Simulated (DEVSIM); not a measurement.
System: Al/ZrO2/p-In0.53Ga0.47As capacitor, at 400 K.

| layer (left to right) | material | thickness (nm) | Na (cm⁻³) |
|---|---|---|---|
| 1 | ZrO2 | 10.0 | - |
| 2 | In0.53Ga0.47As | 3600 | 2.5e16 |

Metal gate on the left, work function 4.1 eV. Fixed charge at the semiconductor interface 0 cm⁻² (in units of +e); no interface traps.

The device is made up for the run: typed textbook-type constants, with dimensions and the other settings drawn at random. Values at 300 K; Nc and Nv go as T^1.5, mobilities as T to minus their exponent, the gap by Varshni's rule with the affinity fixed.

```tsv
parameter	ZrO2	In0.53Ga0.47As
gap (eV)	5.7	0.74
affinity (eV)	2.6	4.51
permittivity	25	13.9
Nc (cm⁻³)	-	2.1e17
Nv (cm⁻³)	-	7.7e18
Varshni α (eV/K)	-	0.00035
Varshni β (K)	-	190
```

Model (solved in DEVSIM): 1D Poisson equation in equilibrium, Boltzmann statistics, complete ionisation; no quantum confinement or tunnelling. Metal contacts follow the ideal Schottky-Mott rule: no Fermi-level pinning, no interface dipoles.

The fixed charge was swept, all else fixed.

| fixed charge (cm^-2) | threshold voltage (band bending 2φF) (V) | flat-band voltage (V) |
|---|---|---|
| -3.3e12 | -0.23 | -0.67 |
| -1.65e12 | -0.35 | -0.79 |
| 0 | -0.47 | -0.91 |
| 1.65e12 | -0.59 | -1.03 |
| 3.3e12 | -0.71 | -1.15 |

From the first row to the last the threshold voltage (band bending 2φF) goes from -0.23 to -0.71. From the first row to the last the flat-band voltage goes from -0.67 to -1.15.
